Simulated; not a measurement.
## MgS: point defects

The parent structure is a 24-atom supercell of MgS in the rock salt structure (space group Fm-3m, No. 225; a = 5.230 Å) at its relaxed geometry.

One neutral defect a cell, atoms relaxed at fixed cell.

Method: PBE, no SOC.

```csv
change,total moment of the cell,pressure,gap of the supercell,largest displacement of a host atom from its site in the perfect cell
perfect supercell,–,0.0 GPa,2.76 eV,–
"Mg vacancy, symmetric start",0.0 μB,-0.5 GPa,zero,0.05 Å
S vacancy,0.0 μB,-1.0 GPa,1.09 eV,0.06 Å
Li interstitial (started 2.26 Å from the nearest host atom),0.0 μB,?,zero,?
Si on a S site,0.6 μB,1.5 GPa,zero,0.08 Å
"Mg interstitial (started 1.85 Å from the nearest host atom), symmetric start",0.3 μB,7.0 GPa,zero,0.68 Å
```

Problem. What belongs in the blanks?

Solution. 
- Li interstitial (started 2.26 Å from the nearest host atom), pressure: 2.9 GPa
- Li interstitial (started 2.26 Å from the nearest host atom), largest displacement of a host atom from its site in the perfect cell: 0.27 Å

Other magnetic orders, which the real material may have, were not ruled out. The cell is small, so the values are those of an ordered compound at a high defect concentration; dilute-limit values will differ. A case with no gap was solved on a k-mesh chosen for an insulator, which is coarse for it. Defects with a symmetric start kept the site's symmetry and may sit on a saddle; the others started slightly shaken. Starting moments died away, wholly or in part, for Mg vacancy, S vacancy, Li interstitial (started 2.26 Å from the nearest host atom) and Mg interstitial (started 1.85 Å from the nearest host atom); another magnetic solution may exist.
